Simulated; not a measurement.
# One structure in several materials: (10-10) film, 6 layers, bare, biaxial strain -3.0 %

All values below come from PBE (plane waves to 420 eV, PAW).

Model cells with vacuum, each cut from its own PBE crystal and relaxed in the symmetry of the start; in-plane lattice held, smallest surface cell. Spin was allowed only where a name says so.

No spin-orbit coupling.

```csv
material,gap (eV)
"BN (wurtzite, the less common polytype)",3.64
AlN (wurtzite),2.78
GaN (wurtzite),[?]
"SiC (wurtzite, 2H)",[?]
```

Problem. Some entries are withheld; supply them.

Solution. 
- GaN (wurtzite), gap (eV): 1.47
- SiC (wurtzite, 2H), gap (eV): 1.45
